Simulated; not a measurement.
Take KMgF3 in the cubic perovskite structure (space group Pm-3m, No. 221) as the base.

```xyz
5
Lattice="4.0541 0.0000 0.0000 0.0000 4.0541 0.0000 0.0000 0.0000 4.0541" Properties=species:S:1:pos:R:3 pbc="T T T"
K      0.0000     0.0000     0.0000
Mg     2.0271     2.0271     2.0271
F      2.0271     0.0000     2.0271
F      0.0000     2.0271     2.0271
F      2.0271     2.0271     0.0000
```

Cartesian axes are those of the cell as printed.

Method: PBE (PAW; 420 eV plane waves; without spin-orbit coupling).

Now apply this change: uniaxial strain ε_zz = +3.00 %, all other strain components held at zero; the atoms relax in the strained cell.

Predict the stress tensor and what it implies for the stiffness.

Stress of the strained cell less that of the base (GPa, compression positive):
```
  -1.08    0.00    0.00
   0.00   -1.08    0.00
   0.00    0.00   -3.10
```

Then −Δσ_ii/ε with ε = 0.0300 gives secant stiffness values (nonlinear terms included at this strain): C33 ≈ 103 GPa, C13 ≈ 36 GPa and C23 ≈ 36 GPa.

As a check, the harmonic strain energy −½ V₀ Δσ:ε is 3.9 meV/atom; the computed energy rise is 4.1 meV/atom.

No phonon test of stability was made.
